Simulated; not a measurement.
Seebeck coefficient (μV/K, mean over directions) of n-type monolayer PtSe2 against carrier density, PBE, rigid bands. Computed gap 1.38 eV; densities at which minority carriers matter at this gap, or further valleys turn the trend, are left out. Conductivity mass 0.33 mₑ (harmonic mean over directions), N_c = 2.3e13 cm⁻² at 300 K.

```json
[
 {"electron density": "1.9e9 cm⁻²", "300 K": "-976", "500 K": "-1026"},
 {"electron density": "1.9e10 cm⁻²", "300 K": "-777", "500 K": "?"},
 {"electron density": "1.9e11 cm⁻²", "300 K": "-579", "500 K": "-629"},
 {"electron density": "5.7e11 cm⁻²", "300 K": "-484", "500 K": "-535"},
 {"electron density": "1.9e12 cm⁻²", "300 K": "-380", "500 K": "-431"},
 {"electron density": "5.7e12 cm⁻²", "300 K": "-286", "500 K": "-337"},
 {"electron density": "1.9e13 cm⁻²", "300 K": "-184", "500 K": "?"},
 {"electron density": "5.7e13 cm⁻²", "300 K": "-98", "500 K": "?"},
 {"electron density": "1.9e14 cm⁻²", "300 K": "-51", "500 K": "-79"}
]
```

Question: Some entries are withheld; supply them.

Answer: 
- 1.9e10 cm⁻², 500 K: -828
- 1.9e13 cm⁻², 500 K: -235
- 5.7e13 cm⁻², 500 K: -147

Rigid bands with a gap fixed in temperature, one relaxation time for all states, no polarons or phonon drag, and whether or not such doping can be reached. Spin-orbit coupling is left out; with 5d elements it also splits d-like band edges.

Model free-standing layer, not matched to a measured one here: monolayer PtSe2.
